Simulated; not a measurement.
## Pulling apart fcc Pd on a (311) plane

A periodic column of 11 atoms of fcc Pd on a (311) plane, 13.1 Å high with a cross-section of 12.90 Å², is opened rigidly by δ between two planes (Pd and Pd) that lie 1.19 Å apart in the crystal; no atom relaxes. E is the energy per area over the closed crystal. It reaches 3.23 J/m² at δ = 3.5 Å and 3.268 J/m² at 7 Å, which is taken as W, the work of separation into unrelaxed faces. Rose's binding relation, made for metals, has E = W·[1 - (1 + t)·exp(-t)] with t = δ/λ, so each row gives a t, and t should be a line through zero in δ. At large t a small error in W moves t much: 1 % in W is about 0.05 at t = 3. Calculation: PBE (plane waves to 420 eV, PAW). All rows share a 15×9×4 k mesh and Fermi-Dirac smearing of 0.1 eV (energies taken to zero smearing), without spin polarisation or spin-orbit coupling.

| δ (Å) | t | E (J/m²) |
|---|---|---|
| 0.30 | 0.52 | 0.314 |
| 0.45 | 0.78 | 0.598 |
| 0.60 | 1.04 | 0.906 |
| 0.80 | 1.38 | 1.311 |
| 1.00 | 1.73 | 1.685 |
| 1.70 | ? | ? |

Fit t of the 5 rows that show it with a straight line. With u = δ - 0.63, the rows have u = -0.33000, -0.18000, -0.03000, 0.17000, 0.37000. Means: u 0, t 1.090. About the means, the sum of products is 0.53150 and the sum of squares of u is 0.30800; the slope is their ratio. Least squares gives t = 1.090 + 1.726·u. Residuals (row less fit): 0.000, 0.001, 0.002, -0.003, 0.001; standard error 0.002 (degrees of freedom: 3). The slope gives λ = 0.58 Å, and the line's value at δ = 0 is 0.00, where the relation has zero. The relation's largest opening stress is W/(e·λ) = 3.268/(2.718 × 0.58) × 10 = 21 GPa; the steepest step between computed openings has 21 GPa.

Q: Estimate the missing t (δ = 1.70); what did the run itself give?

A: u = 1.07000, so t = 1.090 + 1.726 × 1.07000 = 2.937. The calculation gives 2.99, 0.053 above the prediction (2.1 % of the range of t in the table). The row lies outside the fitted rows, so this is an extrapolation.

 Openings of 0.15, 1.3, 2.2 and 2.8 Å were run too and aren't shown. Only series are tabulated where E rises all the way to W of 0.6 J/m² or more and the shown t lie near a line through zero, so the table doesn't show how often the relation holds. Pd is near a magnetic instability, which these runs can't show.

In energy, the predicted t means E = 3.268 × [1 - (1 + 2.94)·exp(-2.94)] = 2.59 J/m², against 2.61 J/m² from the run.

Each row is one calculation, so residuals can be the form's limits or numerical noise.
